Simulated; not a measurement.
Take TiO$_{2}$ in the rutile structure (space group P4_2/mnm, No. 136; a = 4.5912 Å, c = 2.9391 Å) as the base.

One thing is altered: cell and atoms relaxed at a pressure of 0.3 GPa.

Levels (PAW): PBEsol (420 eV, no spin-orbit coupling); r2SCAN (500 eV, no SOC); HSE06 (420 eV, spin-orbit coupling left out).

At the geometry relaxed with PBEsol, these levels gave the following band gaps, in shuffled order: (a) 1.87 eV, (b) 3.40 eV, (c) 2.24 eV.

**Question.** Match each gap to its level.

**Answer.** (a) PBEsol; (b) HSE06; (c) r2SCAN.

Single points use the geometry relaxed with PBEsol. Load acts through the strain it causes; cell and atoms are relaxed under it. No phonon test of stability was made. All final runs are without spin polarisation.
